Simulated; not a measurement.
Starting geometry of a relaxation of a model of amorphous Si₂₄O₄₉Ca, as a machine-learned potential (CHGNet) left it. It is a model cell: composition and starting density were chosen by hand, and all elements were melted together.

```yaml
crystal:
  lattice:
    - [10.37421, 0.00000, 0.00000]
    - [0.00000, 10.37421, 0.00000]
    - [0.00000, 0.00000, 10.37421]
  atoms:
    - { symbol: Si, position: [0.40066, 0.71581, 0.72882] }
    - { symbol: Si, position: [0.05602, 0.00867, 0.22403] }
    - { symbol: Si, position: [0.51110, 0.67360, 0.27637] }
    - { symbol: Si, position: [0.30963, 0.33719, 0.10374] }
    - { symbol: Si, position: [0.61137, 0.50979, 0.75025] }
    - { symbol: Si, position: [0.89502, 0.16295, 0.83500] }
    - { symbol: Si, position: [0.14734, 0.08278, 0.71171] }
    - { symbol: Si, position: [0.78064, 0.90713, 0.91922] }
    - { symbol: Si, position: [0.54418, 0.48642, 0.04941] }
    - { symbol: Si, position: [0.42215, 0.39348, 0.37411] }
    - { symbol: Si, position: [0.98975, 0.67824, 0.47733] }
    - { symbol: Si, position: [0.20969, 0.79910, 0.62558] }
    - { symbol: Si, position: [0.47888, 0.92156, 0.93449] }
    - { symbol: Si, position: [0.81147, 0.10286, 0.38003] }
    - { symbol: Si, position: [0.02660, 0.28107, 0.07637] }
    - { symbol: Si, position: [0.38606, 0.23630, 0.62310] }
    - { symbol: Si, position: [0.79885, 0.72735, 0.68259] }
    - { symbol: Si, position: [0.91400, 0.50294, 0.26458] }
    - { symbol: Si, position: [0.68196, 0.33300, 0.26353] }
    - { symbol: Si, position: [0.30723, 0.85327, 0.17687] }
    - { symbol: Si, position: [0.67981, 0.23463, 0.63168] }
    - { symbol: Si, position: [0.74111, 0.81723, 0.41930] }
    - { symbol: Si, position: [0.93857, 0.75422, 0.08147] }
    - { symbol: Si, position: [0.34405, 0.16644, 0.88137] }
    - { symbol: O, position: [0.58970, 0.47428, 0.90111] }
    - { symbol: O, position: [0.99779, 0.54319, 0.39470] }
    - { symbol: O, position: [0.37812, 0.28244, 0.77699] }
    - { symbol: O, position: [0.75810, 0.19509, 0.26167] }
    - { symbol: O, position: [0.13413, 0.73884, 0.50276] }
    - { symbol: O, position: [0.36923, 0.81359, 0.60576] }
    - { symbol: O, position: [0.72840, 0.61075, 0.75615] }
    - { symbol: O, position: [0.19586, 0.11839, 0.85844] }
    - { symbol: O, position: [0.01432, 0.70660, 0.95739] }
    - { symbol: O, position: [0.96396, 0.06204, 0.34860] }
    - { symbol: O, position: [0.23894, 0.73424, 0.10929] }
    - { symbol: O, position: [0.40635, 0.92644, 0.07239] }
    - { symbol: O, position: [0.36653, 0.35210, 0.51622] }
    - { symbol: O, position: [0.23926, 0.68882, 0.74600] }
    - { symbol: O, position: [0.20893, 0.96353, 0.24582] }
    - { symbol: O, position: [0.87046, 0.03672, 0.92486] }
    - { symbol: O, position: [0.70596, 0.78646, 0.56972] }
    - { symbol: O, position: [0.16365, 0.36013, 0.04779] }
    - { symbol: O, position: [0.64630, 0.72668, 0.33511] }
    - { symbol: O, position: [0.36662, 0.20982, 0.03103] }
    - { symbol: O, position: [0.62164, 0.36975, 0.12199] }
    - { symbol: O, position: [0.75769, 0.19806, 0.76479] }
    - { symbol: O, position: [0.92958, 0.66207, 0.62237] }
    - { symbol: O, position: [0.48077, 0.58541, 0.69786] }
    - { symbol: O, position: [0.25621, 0.14264, 0.61026] }
    - { symbol: O, position: [0.63122, 0.94877, 0.93340] }
    - { symbol: O, position: [0.38610, 0.46156, 0.04404] }
    - { symbol: O, position: [0.55223, 0.62183, 0.12970] }
    - { symbol: O, position: [0.99005, 0.88235, 0.16157] }
    - { symbol: O, position: [0.32279, 0.33908, 0.26052] }
    - { symbol: O, position: [0.94638, 0.27337, 0.93961] }
    - { symbol: O, position: [0.05929, 0.13848, 0.13137] }
    - { symbol: O, position: [0.64789, 0.39057, 0.65387] }
    - { symbol: O, position: [0.89373, 0.77805, 0.40233] }
    - { symbol: O, position: [0.79581, 0.80736, 0.03714] }
    - { symbol: O, position: [0.77151, 0.45309, 0.31274] }
    - { symbol: O, position: [0.72632, 0.97004, 0.38598] }
    - { symbol: O, position: [0.90846, 0.62914, 0.17519] }
    - { symbol: O, position: [0.82145, 0.84556, 0.78039] }
    - { symbol: O, position: [0.77615, 0.18807, 0.51275] }
    - { symbol: O, position: [0.44905, 0.54808, 0.35531] }
    - { symbol: O, position: [0.45316, 0.78309, 0.85963] }
    - { symbol: O, position: [0.96634, 0.37621, 0.18578] }
    - { symbol: O, position: [0.53299, 0.17324, 0.60882] }
    - { symbol: O, position: [0.42791, 0.04032, 0.84497] }
    - { symbol: O, position: [0.55914, 0.31771, 0.36018] }
    - { symbol: O, position: [0.00021, 0.14048, 0.71629] }
    - { symbol: O, position: [0.40957, 0.79253, 0.28425] }
    - { symbol: O, position: [0.14007, 0.92843, 0.67923] }
    - { symbol: Ca, position: [0.18967, 0.60898, 0.95781] }
```

Calculation: PBE, scalar-relativistic without spin-orbit coupling (plane waves to 420 eV, PAW). Sampling: the zone centre alone; Fermi-Dirac width 0.02 eV; no spin polarisation. The cell is held.

Cut-offs for bonds: Si-Si 2.60 Å, Si-O 1.90 Å, Si-Ca 3.16 Å, O-O 1.58 Å, O-Ca 2.90 Å, Ca-Ca 3.87 Å. Two cations that share two anions don't count as bonded, nor two that share one unless they lie closer than Si-Si 2.38 Å, Si-Ca 3.07 Å, Ca-Ca 3.77 Å.

**Question.** What does the relaxation do?

**Answer.** The energy falls by 1 meV/atom in 10 steps, and the largest force component goes from 0.52 to 0.023 eV/Å. Self-consistency was reached. Stress components of up to 2.4 GPa stay. Mean coordination at one set of cut-offs (metal atoms count anions alone where O, N, F or Cl are present): Si 4.00 to 4.00, O 2.06 to 2.06, Ca 5.00 to 5.00.

**Question.** Which 6 atoms move most, and how (Å, apart from the cell's own change and a common shift)?

**Answer.** 
| atom | dx | dy | dz |
|---|---|---|---|
| O36 | -0.23 | -0.08 | -0.12 |
| O50 | -0.06 | -0.04 | 0.24 |
| O35 | -0.13 | -0.11 | 0.18 |
| O63 | -0.17 | 0.06 | 0.03 |
| O47 | 0.04 | 0.15 | 0.03 |
| O62 | 0.15 | -0.03 | -0.04 |
